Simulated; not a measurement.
A computed series for Al2Cu: point defects

Base system: a 12-atom supercell of Al$_{2}$Cu (space group I4/mcm, No. 140; a = 6.006 Å, c = 4.791 Å) at its relaxed geometry.

One neutral defect a cell, atoms relaxed at fixed cell.

Method: r2SCAN (PAW; 500 eV plane waves; without spin-orbit coupling), earlier PAW set.

```tsv
variant	largest displacement of a host atom from its site in the perfect cell	pressure
perfect supercell	–	0.1 GPa
H interstitial (started 1.73 Å from the nearest host atom)	0.30 Å	4.0 GPa
Pt on a Cu site	0.09 Å	?
Li interstitial (started 1.73 Å from the nearest host atom)	?	9.9 GPa
Mg on a Al site, unshaken start	0.20 Å	2.5 GPa
Al vacancy	?	?
```

### Question
Complete the table.

### Answer

- Pt on a Cu site, pressure: 3.9 GPa
- Li interstitial (started 1.73 Å from the nearest host atom), largest displacement of a host atom from its site in the perfect cell: 0.83 Å
- Al vacancy, largest displacement of a host atom from its site in the perfect cell: 0.11 Å
- Al vacancy, pressure: -2.4 GPa

The cell is small, so the values are those of an ordered compound at a high defect concentration; dilute-limit values will differ. The Mg cell started from the perfect host sites, and has no symmetry (P1) that could hold its atoms in place; the other defects started slightly shaken. All final runs are without spin polarisation.
